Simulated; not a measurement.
## Energy of ZnSe (space group No. 187) less that of zinc-blende ZnSe, by level of theory

The phase with space group No. 187 is a hypothetical tungsten-carbide-type (WC) structure. No measured value is used here.

| level (code) | value (meV/atom) |
|---|---|
| PBE | 521 |
| PBEsol | 482 |
| PBE-D3(BJ) | 467 |
| r²SCAN | (withheld) |

Problem. Complete the blanks.

Solution. 
- r²SCAN, value (meV/atom): 587

Each level is taken at its own relaxed cell. The program's density-functional and Hartree–Fock values are scalar-relativistic unless marked +SOC, with PAW data made under PBE.
